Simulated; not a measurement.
System: interstitial H in Al2ZnTe4 (I-4) (charge state +1). Method: PBE, PAW (plane waves to 420 eV).

Cell of 56 host sites held at the relaxed PBE lattice; the Γ point alone; Fermi-Dirac width 0.01 eV, spin-restricted; finite-size errors left in. Energies are static. Spin-orbit coupling is left out. The charge state is imposed; whether it is stable for some Fermi level was not computed. Sites that were not tried may lie lower.

One image of a converged migration path:

```
CELL_PARAMETERS angstrom
     12.17376     0.00000     0.00000
      0.00000    12.17376     0.00000
      0.00000     0.00000    11.97689
ATOMIC_POSITIONS crystal
  Al 0.24929 0.99919 0.25165
  Al 0.25102 0.49981 0.25044
  Al 0.74608 0.00467 0.26016
  Al 0.74931 0.50060 0.25001
  Al 0.25063 0.25234 0.99814
  Al 0.25221 0.74830 0.00239
  Al 0.75041 0.25158 0.00208
  Al 0.75065 0.75032 0.99380
  Zn 0.02502 0.02170 0.96518
  Zn 0.00079 0.49970 0.00146
  Zn 0.49921 0.00042 0.00171
  Zn 0.50089 0.50081 0.99998
  Te 0.38080 0.12966 0.36720
  Te 0.38325 0.62902 0.36702
  Te 0.88255 0.13122 0.37100
  Te 0.88012 0.62943 0.36793
  Te 0.37935 0.36843 0.13152
  Te 0.37848 0.86893 0.13350
  Te 0.87941 0.36889 0.13342
  Te 0.87810 0.86035 0.15209
  Te 0.11923 0.37034 0.36685
  Te 0.11844 0.87143 0.37049
  Te 0.61656 0.37205 0.36658
  Te 0.61643 0.87044 0.36974
  Te 0.11973 0.13289 0.13083
  Te 0.12149 0.63177 0.13290
  Te 0.62279 0.13099 0.13294
  Te 0.62440 0.63612 0.13118
  Al 0.99934 0.25392 0.74574
  Al 0.99995 0.74763 0.74503
  Al 0.49906 0.25038 0.75039
  Al 0.50142 0.75069 0.75024
  Al 0.00029 0.00060 0.50213
  Al 0.00087 0.49995 0.49732
  Al 0.49842 0.00102 0.50021
  Al 0.49983 0.50034 0.50055
  Zn 0.25087 0.25108 0.50072
  Zn 0.25246 0.74866 0.50015
  Zn 0.74768 0.25315 0.50038
  Zn 0.74906 0.74948 0.50183
  Te 0.13059 0.37997 0.86724
  Te 0.13843 0.87287 0.86036
  Te 0.63205 0.37813 0.86885
  Te 0.63287 0.88259 0.86780
  Te 0.12891 0.11977 0.63299
  Te 0.13012 0.61626 0.62997
  Te 0.62759 0.11970 0.63117
  Te 0.62929 0.61769 0.63335
  Te 0.36801 0.12073 0.86875
  Te 0.36982 0.62187 0.86846
  Te 0.86506 0.12373 0.86209
  Te 0.87027 0.62124 0.86752
  Te 0.37077 0.38282 0.63303
  Te 0.37172 0.88163 0.63250
  Te 0.86994 0.38560 0.63026
  Te 0.87069 0.88182 0.63269
  H  0.96144 0.96758 0.10650
```
Cell charge +1.

**Question.** Which atoms (counted from 1) feel the largest forces?

**Answer.** 
| atom | element | Fx | Fy | Fz (eV/Å) |
|---|---|---|---|---|
| 57 | H | -0.30 | -0.25 | -0.08 |
| 9 | Zn | 0.19 | 0.16 | -0.01 |
| 20 | Te | -0.06 | -0.09 | 0.11 |
| 25 | Te | 0.06 | 0.04 | -0.05 |
| 3 | Al | -0.03 | 0.01 | 0.04 |
| 17 | Te | 0.03 | 0.03 | 0.01 |
| 1 | Al | 0.00 | 0.02 | -0.03 |
| 5 | Al | 0.02 | 0.02 | 0.02 |
